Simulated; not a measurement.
System: antifluorite Li2Te. Method: PBE0 (plane waves, PAW).

Settings: plane-wave cutoff 460 eV, 8×8×8 k mesh, Fermi–Dirac smearing 0.01 eV, scalar-relativistic PAW data made under PBE.

Energies at three volumes about the minimum:

| V (Å³/atom) | E − E_lowest (meV/atom) |
|---|---|
| 22.414 | 0.30 |
| 22.689 | 0.00 |
| 23.256 | 1.16 |

Q: Fit a parabola by hand: where is the minimum, what lattice constant follows, and what is the bulk modulus?

A: Slopes: (0.00 − 0.30)/(22.689 − 22.414) = -1.091 and (1.16 − 0.00)/(23.256 − 22.689) = 2.046 meV/Å³. Curvature E″ = 2 × (2.046 − (-1.091))/(23.256 − 22.414) = 7.451 meV/Å⁶. From the middle of the first interval, the slope vanishes at V0 = 22.5515 − (-1.091)/7.451 = 22.698 Å³/atom. B = V0 E″ = 22.698 × 7.451 meV/Å³ × 0.1602 GPa per meV/Å³ = 27.1 GPa. With 12 atoms in the cube, a = (12 × 22.698)^(1/3) = 6.482 Å. The full Birch–Murnaghan fit to all volumes gives V0 = 22.691 Å³/atom and B0 = 27.5 GPa.

Measured, for comparison: lattice constant a 6.517 Å (temperature not stated, not corrected to a static lattice; as tabulated in Syrotyuk et al. (2015), arXiv:1510.06546).
